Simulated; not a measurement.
The parent structure is CsPbCl₃ in the cubic perovskite structure (space group Pm-3m, No. 221).

```
CELL_PARAMETERS angstrom
      5.61875     0.00000     0.00000
      0.00000     5.61875     0.00000
      0.00000     0.00000     5.61875
ATOMIC_POSITIONS crystal
  Cs 0.00000 0.00000 0.00000
  Pb 0.50000 0.50000 0.50000
  Cl 0.50000 0.00000 0.50000
  Cl 0.00000 0.50000 0.50000
  Cl 0.50000 0.50000 0.00000
```

Cartesian axes are those of the cell as printed.

Computed with DFT with PBEsol, PAW potentials and a 420 eV plane-wave cutoff, no spin-orbit coupling.

It is then changed as follows: an isotropic linear strain of +1.20 %, atoms relaxed at fixed cell.

Q: Predict the stress tensor and what it implies for the stiffness.

A: Stress of the strained cell less that of the base (GPa, compression positive):
```
  -0.82    0.00    0.00
   0.00   -0.82    0.00
   0.00    0.00   -0.82
```

Then B = −ΔP/(ΔV/V₀) with ΔV/V₀ = 0.0364 gives secant stiffness values (nonlinear terms included at this strain): B ≈ 23 GPa.

Whether these cells are dynamically stable was not tested. Many cubic perovskites are stable only at high temperature; tilts and polar distortions were not tested. This is not the structure that CsPbCl3 has at room temperature and ambient pressure.
